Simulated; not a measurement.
## CdI2: thickness series

The reference is CdI2 in the CdI2 type structure (space group P-3m1, No. 164; a = 4.2423 Å, c = 6.8253 Å; layered, stacked along the Cartesian z axis).

Free-standing slabs (3 atom(s) a layer) normal to the stacking axis with 15 Å of vacuum; in-plane cell relaxed.

Calculations: DFT with PBE-D3(BJ), PAW potentials and a 420 eV plane-wave cutoff, scalar-relativistic without spin-orbit coupling, earlier PAW set.

```json
[
 {"change": "base", "band gap": "2.30 eV", "gap character": "–", "smallest direct gap": "2.57 eV", "shortest interatomic distance": "2.999 Å"},
 {"change": "1 layer", "band gap": "2.44 eV", "gap character": "indirect, Γ → M", "smallest direct gap": "2.67 eV", "shortest interatomic distance": "3.003 Å"},
 {"change": "2 layers", "band gap": "(withheld)", "gap character": "indirect, Γ–M (18 % along) → M", "smallest direct gap": "(withheld)", "shortest interatomic distance": "3.000 Å"},
 {"change": "3 layers", "band gap": "2.34 eV", "gap character": "indirect, k = (0, 0.111, 0) in the run's primitive reciprocal basis → M", "smallest direct gap": "2.51 eV", "shortest interatomic distance": "2.999 Å"}
]
```

**Question.** What belongs in the blanks?

**Answer.** 
- 2 layers, band gap: 2.36 eV
- 2 layers, smallest direct gap: 2.54 eV

Band edges are placed only at sampled k-points. The 3-layer valence edge at (0, 0.111, 0) also lies on the Γ–M line, so its small offset from the 2-layer one isn't a trend. With I present, leaving out spin-orbit coupling can change the band edges. Stability against distortions was not tested.
